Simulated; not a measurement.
# MgO: response to strain

The parent structure is MgO in the rock salt structure (space group Fm-3m, No. 225).

```
CELL_PARAMETERS angstrom
      0.00000     2.12687     2.12687
      2.12687     0.00000     2.12687
      2.12687     2.12687     0.00000
ATOMIC_POSITIONS crystal
  Mg 0.00000 0.00000 0.00000
  O  0.50000 0.50000 0.50000
```

Cartesian axes are those of the cell as printed.

Strains are applied to the cell and any free atomic positions relax.

Method: PBE (plane waves to 420 eV, PAW, no spin-orbit coupling).

| change | band gap | shortest interatomic distance | electron mass |
|---|---|---|---|
| base | 4.46 eV | 2.127 Å | 0.34 mₑ (at Γ) |
| uniaxial strain ε_zz = −3.00 % | 4.72 eV | 2.063 Å | 0.36 mₑ along z, 0.34 mₑ across (at Γ) |
| uniaxial strain ε_zz = −2.50 % | 4.68 eV | 2.074 Å | 0.36 mₑ along z, 0.34 mₑ across (at Γ) |
| uniaxial strain ε_zz = −2.00 % | 4.64 eV | 2.084 Å | – |
| uniaxial strain ε_zz = −1.00 % | 4.55 eV | 2.106 Å | 0.34 mₑ (at Γ) |
| uniaxial strain ε_zz = −0.50 % | [?] | [?] | 0.34 mₑ (at Γ) |
| uniaxial strain ε_zz = +1.50 % | 4.30 eV | 2.127 Å | 0.33 mₑ (at Γ) |
| uniaxial strain ε_zz = +2.00 % | 4.25 eV | 2.127 Å | 0.33 mₑ (at Γ) |
| uniaxial strain ε_zz = +2.50 % | 4.20 eV | 2.127 Å | 0.32 mₑ along z, 0.33 mₑ across (at Γ) |
| uniaxial strain ε_zz = +3.00 % | 4.15 eV | 2.127 Å | 0.31 mₑ along z, 0.33 mₑ across (at Γ) |

Q: Fill in the withheld entries from the trend.

A: 
- uniaxial strain ε_zz = −0.50 %, band gap: 4.50 eV
- uniaxial strain ε_zz = −0.50 %, shortest interatomic distance: 2.116 Å

Effective masses come from finite differences of ±0.01 Å⁻¹. Whether these cells are dynamically stable was not tested.

The program is a first-principles code.
